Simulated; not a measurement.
Worked example: self-consistent single point of FeNi (R3m, 2 atoms in the cell) in the unnamed code.

Method: PBEsol, default PAW files made with PBE (plane waves; the unnamed code).

```xyz
2
Lattice="1.2516 0.7226 4.1110 -1.2516 0.7226 4.1110 0.0000 -1.4453 4.1110" Properties=species:S:1:pos:R:3 pbc="T T T"
Fe     0.0000     0.0000     0.0500
Ni     0.0000     0.0000     6.1665
```
Moments meant for the start (each program seeds them in its own way; μB, in the order of the atoms Fe Ni): 4.0 2.0.

Reference input (self-consistent single point, DFT, PBEsol, plane waves, default PAW files made with PBE): basis.ecutwfc = 420 eV; kpoints.mp_grid.grid = 13 13 13; hamiltonian.xc = pbesol; hamiltonian.pseudopotentials = {kind: paw} (the program's default PAW files); magnetization.spin_polarized = true; scf.occupations.method = fermi_dirac; scf.occupations.width = 0.1 eV. This run's input differs from it in these lines:

Unnamed-code input:
```diff
@@ -12,3 +12,3 @@
 kpoints:
-  mp_grid: { grid: [13, 13, 13] }
+  mp_grid: { grid: [20, 20, 20] }
 hamiltonian:
@@ -19,3 +19,3 @@
 scf:
-  occupations: { method: fermi_dirac, width: 0.1 eV }
+  occupations: { method: fermi_dirac, width: 0.3 eV }
 output:
```

Output (repeated stretches shortened):

```
SCF iter   1: F=—  HF=-10254.557246 eV  |F-HF|=—  |Δ(HF+E_count)|=         —  Δρ=2.40e-1 (↑2.40e-1 ↓1.17e-1)  dr2=2.83e0  dr2_m=6.26e0  M=2.815 μB ∫|m|=2.904 μB  β_m=0.30  ethr=3.10e-3  ⟨swp⟩=4.1  Hψ=139161  notcnv=0
Mixer restart at iter 1: flushing history
all-band conjugate gradients solve this SCF's bands
preconditioner: auto → none
   [... lines left out ...]
SCF iter  14: F=—  HF=-10254.129737 eV  |F-HF|=—  |Δ(HF+E_count)|=  1.64e-11  Δρ=1.14e-5 (↑5.85e-6 ↓1.14e-5)  dr2=5.23e-8  dr2_m=2.32e-9  M=2.551 μB ∫|m|=2.701 μB  β_m=0.51  ethr=1.50e-10  ⟨swp⟩=2.2  Hψ=52059  notcnv=0  defer=691
SCF iter  15: F=-10254.129737 eV  HF=-10254.129737 eV  |F-HF|=3.70e-8  |Δ(HF+E_count)|=   2.11e-9  Δρ=8.11e-6 (↑4.66e-6 ↓8.11e-6)  dr2=3.84e-8  dr2_m=7.01e-10  M=2.551 μB ∫|m|=2.701 μB  ethr=1.50e-10  ⟨swp⟩=4.2  Hψ=122937  notcnv=0
SCF 1 converged in 15 iterations: F = -10254.129737 eV  dr2 = 3.84e-8
Magnetization: 2.5507 μB (18.2754 up, 15.7246 down)
Absolute magnetization: 2.7014 μB (∫|ρ↑−ρ↓|, with the PAW one-centre terms)
Spin contamination: 0.0779 ħ² per cell (⟨S²⟩ above its minimum at these occupations)
Per-site moments (μB) at R_I (Å): [(2.0895679252390535, 1.019703031696315), (0.49575959529756436, 1.019703031696315)]
Free energy (F): -10254.129737 eV
Internal energy: -10253.302376 eV  (E = F + TS)
E sigma→0 (E₀):  -10253.716057 eV
Entropy (-TS):   -0.827362 eV (-413.681 meV/atom)
Fermi energy:    18.267651 eV
--- Forces (eV/Å), atoms counted from 1 ---
  atom   1  Fe     0.00000000    -0.00000002    -0.39577723
  atom   2  Ni    -0.00000000     0.00000002     0.39575880
--- Stress (GPa, compression-positive) ---
       -8.089968       0.000000      -0.000000
        0.000000      -8.089968       0.000000
       -0.000000       0.000000      -7.109960
  P = ⅓ Tr σ = -7.7633 GPa (-77.633 kbar)
  The stress holds the Pulay correction. Without it, at fixed plane waves, as pw.x and ABINIT print it: P = -7.8419 GPa
```

The run converged in 15 iterations. Against the reference run the free energy goes down by 165 meV/atom, the pressure goes from -6.20 to -7.76 GPa, the largest force hardly changes (0.395 to 0.396 eV/Å) and the size of the net moment goes from 1.59 to 1.28 μB/atom.

The starting cell comes from a database of computed structures (which also holds hypothetical and non-ambient phases and stackings), without a prior relaxation at this level. Its lattice was rescaled by up to half a per cent. One atom was moved a little off its site on purpose. The magnetic order is the one reached from the typed start; others were not searched systematically. With a pressure of about -8 GPa the cell is away from its equilibrium volume at this level. The unnamed code's pressure includes its estimate of the finite-basis (Pulay) stress.

Cost on one core of a shared machine: roughly 4 min.
